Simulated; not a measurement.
Cubic perovskite PbTiO₃ (cubic high-temperature phase), treated with RPBE (plane waves, PAW).

Numerical settings: plane-wave cutoff 520 eV, 8×8×8 k mesh, Fermi–Dirac smearing 0.01 eV, no spin polarisation, scalar-relativistic PAW data made under PBE.

The cell is scaled about its equilibrium volume:

```tsv
V (Å³/atom)	P (GPa)	direct gap at Γ (eV)	smallest gap on the k mesh (eV)
12.034	11.33	2.708	1.643
12.290	7.13	2.665	1.671
12.546	3.37	2.622	1.693
12.802	0.00	2.578	1.712
13.058	-3.02	2.533	1.727
13.314	-5.72	2.489	1.739
13.570	-8.14	2.444	1.748
```

The fundamental gap (1.71 eV at the equilibrium volume, with added k points) lies elsewhere than Γ–Γ.

Note: the relaxation could not lower the start's symmetry, so the cell can be a saddle point above a distorted one.

Spin–orbit coupling is not included; with these elements it can move the gap by several tenths of an eV or more.
